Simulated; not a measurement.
**Response to strain in FePt**

The parent structure is FePt (space group P4/mmm, No. 123; ferromagnetic; relaxed with 0.1 eV smearing).

```xyz
2
Lattice="2.7313 0.0000 0.0000 0.0000 2.7313 0.0000 0.0000 0.0000 3.7630" Properties=species:S:1:pos:R:3 pbc="T T T"
Fe     1.3656     1.3656     1.8815
Pt     0.0000     0.0000     0.0000
```

Cartesian axes are those of the cell as printed.

Strains are applied to the cell and any free atomic positions relax; under biaxial strain the out-of-plane vector relaxes too.

Levels (PAW): PBE (420 eV, spin-orbit coupling left out); r2SCAN (500 eV, no spin-orbit coupling).

The base cell above is that of PBE; each level relaxes its own structures.

Notes on the quantities. pressure: mean of the normal stresses, compression positive.

| case | pressure, PBE | pressure, r2SCAN |
|---|---|---|
| biaxial strain +0.26 %, plane normal [001], relaxed out of plane | -0.5 GPa | -0.5 GPa |
| biaxial strain +1.63 %, plane normal [001], relaxed out of plane | -2.7 GPa | -2.9 GPa |
| biaxial strain +3.12 %, plane normal [001], relaxed out of plane | -4.7 GPa | -5.4 GPa |
| isotropic strain −2.60 % | 19.2 GPa | 20.6 GPa |
| isotropic strain +0.28 % | -1.6 GPa | -1.8 GPa |
| isotropic strain +1.18 % | -6.4 GPa | -7.0 GPa |
| uniaxial strain ε_yy = +2.56 % | -4.6 GPa | -4.9 GPa |
| tensor shear ε_yz = +2.97 % | 0.9 GPa | 1.0 GPa |

The two levels differ by at most about 1.4 GPa. They put the cases in the same order.

The magnetic state is the one reached from the starting moments; the real material's order can differ, and small cells can't hold many antiferromagnetic ones. No phonon test of stability was made.
